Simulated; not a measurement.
Consider CrCuO$_{2}$ (space group R-3m, No. 166; a = 3.0127 Å, c = 17.1117 Å (hexagonal axes); ferromagnetic). Axes: x lies along a and z along c of the hexagonal cell.

All numbers come from PBE, no spin-orbit coupling.

Strains are applied to the cell and any free atomic positions relax; under biaxial strain the out-of-plane vector relaxes too.

One change was made to it. Results:

The band gap falls by 0.02 eV to 1.06 eV; the magnetic state is still ferromagnetic.

Question: Name the change that was made.
(A) biaxial strain −2.79 %, plane normal [001], relaxed out of plane
(B) isotropic strain +5.17 %
(C) uniaxial strain ε_yy = −2.57 %
(D) tensor shear ε_xy = −2.06 %

Answer: C, uniaxial strain ε_yy = −2.57 %. For comparison, the band gap in the other runs: biaxial strain −2.79 %, plane normal [001], relaxed out of plane gives 0.97 eV; tensor shear ε_xy = −2.06 % gives 1.02 eV; isotropic strain +5.17 % gives 0.90 eV.

Whether these cells are dynamically stable was not tested. No Hubbard U is applied and the magnetic state is the run's own (CrCuO2 ferromagnetic); other magnetic orders, which need larger cells, were not tried and can change the gap. Where the two band edges lie in opposite spin channels, the gap is a spin-flip gap.
